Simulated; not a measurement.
Consider TlCl in the CsCl type structure (space group Pm-3m, No. 221; a = 3.769 Å). Axes: x, y, z lie along the cube axes.

Computed with plane-wave PAW DFT at the PBEsol level (unnamed code 420 eV), no SOC.

One thing is altered: the cell is compressed by 3.00 % along z with no lateral relaxation; the atoms relax in the strained cell.

Task: Predict the stress tensor and what it implies for the stiffness.

Result: Stress of the strained cell less that of the base (GPa, compression positive):
```
   0.71    0.00    0.00
   0.00    0.71    0.00
   0.00    0.00    1.53
```

Then −Δσ_ii/ε with ε = -0.0300 gives secant stiffness values (nonlinear terms included at this strain): C33 ≈ 51 GPa, C13 ≈ 24 GPa and C23 ≈ 24 GPa.

No phonon test of stability was made.
